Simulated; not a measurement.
# Point defect N interstitial in fcc Ag

The numbers are results of PBE, PAW (plane waves to 420 eV), not measurements. Cell and caveats: 32-site cell; 6×6×6 shifted k-points; start: void with 6Ag nearest; finite-size errors of tenths of an eV; the relaxation kept the symmetry of the starting site.

Neighbours after relaxation, in Å: of the N atom: Ag 2.21, Ag 2.21, Ag 2.21, Ag 2.21, Ag 2.21, Ag 2.21.

Formation energies E_f are those of the neutral cell. Chemical conditions: host crystal and elements as references (Δμ(N) = 0.00 eV; N taken from its element, since no compound that bounds it was computed at this level; only phases computed here count, gases as isolated molecules at 0 K). Reference phases: N: N2 molecule in a box.

The name describes the start; the neighbours show where the atoms ended.

```csv
charge,moment (μB),point group,largest move off a lattice site (Å),"E_f, host crystal and elements as references (eV)"
0,not spin-polarised,Oh,0.14,3.45
```

Point groups are those of the whole cell at tolerances of 0.03 and 0.1 Å ("near" where only the looser one holds); none is given for unsettled states.

No other site or start that was run ended lower by more than 0.1 eV.
